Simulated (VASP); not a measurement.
**ZnS: stress against strain**

ZnS (zinc blende, F-43m, 19.492 Å³/atom and stress up to 0.27 GPa in the relaxed cell, cube axes along x, y and z) under a strain ε along a cube axis (axis z), the other axes held. r2SCAN in VASP (plane waves, PAW), 480 eV, 10×10×10 Γ-centred mesh, Gaussian smearing 0.05 eV; ions are relaxed, or left where forces stay under 0.02 eV/Å, within the symmetry of each cell. Stress is positive for a compressed cell.

Here s stands for strain and y for stress zz.

```
strain (%)  stress zz (GPa)
----------  ---------------
-3.00                     ?
-1.50                  1.92
-1.00                  1.35
-0.50                  0.80
0.00                   0.27
0.50                  -0.25
1.00                  -0.77
1.50                  -1.28
```

Problem. Using a straight line, estimate the missing y at s = -3.00 from the other rows, showing the fit.

Solution. Means: s 0, y 0.291. About the means, the sum of products is -7.4450 and the sum of squares of s is 7.0000; the slope is their ratio. Least squares gives y = 0.291 - 1.0636·s. Residuals (row less fit): 0.034, -0.005, -0.023, -0.021, -0.009, 0.003, 0.024; standard error 0.024 (degrees of freedom: 5). The slope gives the elastic constant C11 = 106.4 ± 0.9 GPa (± standard error of the fit, which holds the terms cut off). At the withheld row, y = 0.291 - 1.0636 × (-3.0) = 3.482 GPa. The calculation gives 3.74 GPa, 0.258 GPa above the prediction (5.1 % of the range of y in the table). The row lies outside the fitted rows, so this is an extrapolation. From the scatter of the fitted rows alone, a prediction at this place has a standard error of 0.037 GPa, so the miss is 7.0 times that.

A polynomial of degree 2 through the 12 other runs of the series gives 3.68 there, so most of the miss is curvature that the fit leaves out. Rows are the converged runs of the series near zero and its far end, less any whose ions stayed unrelaxed beside relaxed ones; series whose fitted rows scatter by over a few per cent of the range, as at a crossing or softening among them, aren't shown in this form. Most that stay on the fit to the last digits aren't either.
